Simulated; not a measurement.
Consider NaI in the rock salt structure (space group Fm-3m, No. 225; a = 6.5281 Å). Axes: x, y, z lie along the cube axes.

Method: PBE (PAW; 420 eV plane waves; no spin-orbit coupling).

For the base:

The pressure is 0.01 GPa.

The change: biaxial strain −1.67 %, plane normal [111], relaxed out of plane (Cartesian); in-plane vectors clamped, the third vector and the atoms free.

Problem. Predict the new out-of-plane strain, pressure and energy relative to the base.

Solution. The out-of-plane strain is +1.45 %; the pressure (mean of the normal stresses, compression positive) rises by 0.305 GPa, from 0.01 GPa to 0.31 GPa; the energy increases by 1.7 meV/atom.

Stability against distortions was not tested.
